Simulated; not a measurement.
Start from Sn in the diamond structure (space group Fd-3m, No. 227; relaxed with 0.1 eV smearing).

```xyz
2
Lattice="0.0000 3.3281 3.3281 3.3281 0.0000 3.3281 3.3281 3.3281 0.0000" Properties=species:S:1:pos:R:3 pbc="T T T"
Sn     0.0000     0.0000     0.0000
Sn     1.6640     1.6640     1.6640
```

Cartesian axes are those of the cell as printed.

Method: PBE, PAW, 420 eV (spin-orbit coupling left out).

Base values:

The pressure is 0.0 GPa.

One thing is altered: biaxial strain −1.25 %, plane normal [111], relaxed out of plane (Cartesian); in-plane vectors clamped, the third vector and the atoms free.

### Question
Predict the new pressure.

### Answer
The pressure (mean of the normal stresses, compression positive) goes from zero to 0.7 GPa.

### Question
Estimate the effect on the energy relative to the base.

### Answer
The energy increases by 2.9 meV/atom.

### Question
Predict the new ratio −ε⊥/ε∥.

### Answer
The ratio −ε⊥/ε∥ is 0.55.

No phonon test of stability was made.
